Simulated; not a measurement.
## A computed series for SnSe: response to strain

The parent structure is SnSe in the GeS type structure (space group Pnma, No. 62; a = 11.534 Å, b = 4.121 Å, c = 4.578 Å; layered, stacked along the Cartesian x axis). Axes: x, y, z lie along a, b, c of the conventional cell.

Strains are applied to the cell and any free atomic positions relax; under biaxial strain the out-of-plane vector relaxes too.

Calculations: r2SCAN+rVV10, PAW, 500 eV (no spin-orbit coupling), earlier PAW set.

| variant | gap character | band gap | volume per atom |
|---|---|---|---|
| base | indirect, k = (0, 0, 0.429) in the run's primitive reciprocal basis → Y–Γ (33 % along) | 0.89 eV | 27.20 Å³ |
| biaxial strain −0.25 %, plane normal [001], relaxed out of plane | indirect, Γ–Z (60 % along) → Y–Γ (33 % along) | 0.87 eV | 27.15 Å³ |
| biaxial strain +1.05 %, plane normal [001], relaxed out of plane | indirect, k = (0, 0, 0.429) in the run's primitive reciprocal basis → Y–Γ (33 % along) | 0.94 eV | 27.38 Å³ |
| biaxial strain +4.24 %, plane normal [001], relaxed out of plane | indirect, Y–Γ (33 % along) → Γ | 0.88 eV | 28.10 Å³ |
| isotropic strain −5.52 % | – | zero | 22.94 Å³ |
| isotropic strain −0.92 % | indirect, k = (0, 0, 0.429) in the run's primitive reciprocal basis → Y–Γ (33 % along) | 0.74 eV | 26.46 Å³ |
| uniaxial strain ε_zz = −5.07 % | indirect, k = (0, 0, 0.429) in the run's primitive reciprocal basis → Γ | 0.48 eV | 25.82 Å³ |

The mesh was chosen for an insulator and is coarse for the gapless case. Stability against distortions was not tested. All final runs are without spin polarisation. The zero or small gap of SnSe under isotropic strain −5.52 % can change with the level of theory.
